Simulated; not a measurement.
# Band gap of LaTaO4 (Cmc2₁, No. 36, 12 atoms in the cell; start COD 7033691) at several levels of theory

No measured value is used here.

```
level (code)     value (eV)
---------------  ----------
LDA           3.42
PBEsol        3.48
r²SCAN         [?]
```

Question: Some entries are withheld; supply them.

Answer: 
- r²SCAN, value (eV): 3.98

Computed values are for a static lattice. Spin–orbit coupling is included only where a level's name says +SOC; with heavier elements it mostly lowers gaps and can invert bands.  Values are at the measured cell. Cutoffs differ between the levels. The program's density-functional and Hartree–Fock values are scalar-relativistic unless marked +SOC, with PAW data made under PBE.
